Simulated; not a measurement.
Share of the 300 K lattice thermal conductivity of diamond Si carried by phonons below a frequency (relaxation-time populations, DFT at the LDA level; third-order constants from a 54-atom supercell out to 4.8 Å, harmonic mesh 6×6×6, k mesh 6×6×6, scattering mesh 17×17×17; their sum is 120 W/(m K)). These are populations in the relaxation-time approximation with three-phonon and isotope scattering only; the full solution with coherences gives 120 W/(m K) at 300 K. Unless called populations, κ holds the coherence term between modes besides the Boltzmann populations. The cell is strained isotropically by -2 % in length.

```json
[
 {"ν (THz)": "1.2", "share (%)": "10"},
 {"ν (THz)": "2.3", "share (%)": "33"},
 {"ν (THz)": "3.4", "share (%)": "58"},
 {"ν (THz)": "4.5", "share (%)": "83"},
 {"ν (THz)": "5.6", "share (%)": "93"},
 {"ν (THz)": "6.7", "share (%)": "95"},
 {"ν (THz)": "7.8", "share (%)": "96"},
 {"ν (THz)": "8.9", "share (%)": "97"},
 {"ν (THz)": "10.0", "share (%)": "97"},
 {"ν (THz)": "11.1", "share (%)": "98"},
 {"ν (THz)": "12.2", "share (%)": "98"},
 {"ν (THz)": "13.3", "share (%)": "99"},
 {"ν (THz)": "14.4", "share (%)": "100"},
 {"ν (THz)": "15.5", "share (%)": "100"}
]
```

Question: Below which frequency is half of the heat carried, and what fraction of the spectrum's width is that?

Answer: About 3.1 THz, which is 19 % of the highest frequency, 16.4 THz.

The PAW data sets were generated under PBE and serve the other functionals too.
